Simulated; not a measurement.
Cubic perovskite LaAlO3 (cubic high-temperature phase): LDA at its full settings (plane-wave cutoff 520 eV, 10×10×10 k mesh, Fermi–Dirac smearing 0.01 eV, scalar-relativistic PAW data made under PBE) and at cheaper ones, in a cell of 5 atoms with Γ-centred meshes.

| level and setting | lattice constant a (Å) | bulk modulus B0 (GPa) |
|---|---|---|
| LDA | 3.738 | 223 |
| LDA (Γ point alone) | 3.917 | 181 |
| LDA (2×2×2 k mesh) | (withheld) | 222 |
| LDA (4×4×4 k mesh) | 3.738 | 223 |

Question: Complete the blanks.

Answer: 
- LDA (2×2×2 k mesh), lattice constant a (Å): 3.746

Largest shifts from the full settings: lattice constant a +4.79 % (LDA (Γ point alone)); bulk modulus -18.8 % (LDA (Γ point alone)), against a difference of +3.7 % of the full result from the reference 215 ± 4 GPa (measured, room temperature, no zero-point or thermal correction, cubic phase above 14 GPa, extrapolated to zero pressure; as tabulated in Guennou et al. (2011), arXiv:1105.1276).

Caveats: the relaxation could not lower the start's symmetry, so the cell can be a saddle point above a distorted one (LDA, LDA (Γ point alone), LDA (2×2×2 k mesh), LDA (4×4×4 k mesh)). The program's density-functional and Hartree–Fock values are scalar-relativistic unless marked +SOC, with PAW data made under PBE.

Run with cheap settings on purpose, which may leave them unconverged: LDA (2×2×2 k mesh), LDA (4×4×4 k mesh), LDA (Γ point alone).
